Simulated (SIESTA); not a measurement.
Input and output of a self-consistent single point for BiIO (P1, 6 atoms in the cell) (SIESTA).

Method: GGA PBEsol, numerical atomic orbitals DZP, PseudoDojo PBEsol standard norm-conserving potentials (rewritten from UPF to PSML) run with SIESTA 5.4.2.

The change in words: atoms moved at random. Reference geometry:
```
CELL_PARAMETERS angstrom
      4.07789     0.00000     0.00000
      0.00000     4.07789     0.00000
      0.00000     0.00000     9.78155
ATOMIC_POSITIONS crystal
  Bi 0.00000 0.50000 0.87329
  Bi 0.50000 0.00000 0.12671
  I  0.50000 0.00000 0.68049
  I  0.00000 0.50000 0.31951
  O  0.00000 0.00000 0.00000
  O  0.50000 0.50000 0.00000
```

Reference input (self-consistent single point, DFT, GGA PBEsol, numerical atomic orbitals DZP, PseudoDojo PBEsol standard norm-conserving potentials (rewritten from UPF to PSML)): XC.functional = GGA; XC.authors = PBEsol; potentials = PseudoDojo PBEsol standard; PAO.BasisSize = DZP; PAO.EnergyShift = 0.005 Ry; MeshCutoff = 350 Ry; kgrid.MonkhorstPack = 5 5 3; OccupationFunction = FD; ElectronicTemperature = 10 K; MaxSCFIterations = 150; SCF.Mixer.Method = Pulay; SCF.Mixer.Weight = 0.25. This run's input differs from it in these lines:

```diff
@@ -19,8 +19,8 @@
 %block AtomicCoordinatesAndAtomicSpecies
-     0.000000000    2.038943500    8.542128926  1
-     2.038943500    0.000000000    1.239420074  1
-     2.038943500    0.000000000    6.656246279  2
-     0.000000000    2.038943500    3.125302721  2
-     0.000000000    0.000000000    0.000000000  3
-     2.038943500    2.038943500    0.000000000  3
+     0.005872157    1.994669881    8.544153707  1
+     2.038221714    0.048253637    1.254552130  1
+     2.053057067    0.015671320    6.579774129  2
+    -0.018860227    2.044893137    3.242260702  2
+     0.008963196   -0.001345703   -0.041190103  3
+     2.029580671    2.014692306   -0.016462347  3
 %endblock AtomicCoordinatesAndAtomicSpecies
```

Output, abridged:

```
        iscf     Eharris(eV)        E_KS(eV)     FreeEng(eV)     dDmax    Ef(eV) dHmax(eV)
   scf:    1    -6028.290798    -6039.480332    -6039.480332  0.788439 -4.391502 10.089855
   scf:    2    -6047.971073    -6045.997883    -6045.997883  0.167295 -3.601955  3.349304
   scf:    3    -6046.424333    -6046.388639    -6046.388639  0.071229 -4.145553  1.170940
   scf:    4    -6046.492633    -6046.468399    -6046.468399  0.028337 -4.434594  0.737977
   scf:    5    -6046.495145    -6046.488781    -6046.488781  0.027823 -4.760868  0.183590
   [... 3 lines left out ...]
   scf:    9    -6046.491743    -6046.491741    -6046.491741  0.000328 -4.828587  0.002515
   scf:   10    -6046.491744    -6046.491743    -6046.491743  0.000492 -4.827291  0.000383
   scf:   11    -6046.491743    -6046.491743    -6046.491743  0.000072 -4.827253  0.000098
   scf:   12    -6046.491743    -6046.491743    -6046.491743  0.000009 -4.827269  0.000052
SCF Convergence by DM+H criterion
max |DM_out - DM_in|         :     0.0000090038
max |H_out - H_in|      (eV) :     0.0000522141
SCF cycle converged after 12 iterations

Using DM_out to compute the final energy and forces

siesta: E_KS(eV) =            -6046.4917

siesta: E_KS - E_eggbox =     -6046.4917

siesta: Atomic forces (eV/Ang):
     1   -0.024149    0.132015   -0.388450
     2    0.012352   -0.162350   -0.205158
     3   -0.022326    0.004132    0.435054
     4    0.021383   -0.046865   -0.576460
     5   -0.079273   -0.082483    0.473671
     6    0.092751    0.152570    0.262129
   Tot    0.000739   -0.002981    0.000786
   Max    0.576460
   Res    0.247240    sqrt( Sum f_i^2 / 3N )
   Max    0.576460    constrained

   [... lines left out ...]
siesta: FreeEng =     -6046.491743
siesta: Cell volume =        162.658967 Ang**3
siesta:         -42.25808699        -35.77885475  kBar
   [... lines left out ...]
              0.005   0.006   0.004   0.006   0.007

mulliken: Qtot =       56.000

Mulliken Atomic Populations:
Atom #   charge [q] valence [e]  Species
     1     0.641625   14.358375  Bi
     2     0.610173   14.389827  Bi
     3    -0.003784    7.003784  I
     4     0.016111    6.983889  I
     5    -0.631544    6.631544  O
     6    -0.632579    6.632579  O
 Total    -0.000000
```

The run converged in 12 iterations. Against the reference run the free energy goes up by 16.6 meV/atom, the pressure goes from -3.50 to -4.23 GPa, the largest force goes from 0.253 to 0.579 eV/Å and the gap on the mesh goes from 1.286 to 1.167 eV.

The starting cell comes from a database of computed structures (which also holds hypothetical and non-ambient phases and stackings), without a prior relaxation at this level. Its lattice was rescaled by a random factor within 2.5 % of one. For this run, on top of that: atoms moved at random. Spin-orbit coupling is off. Values carry the incompleteness of an atom-centred basis. With a pressure of about -4 GPa the cell is away from its equilibrium volume at this level.

Cost on one core of a shared machine: roughly 50 s.
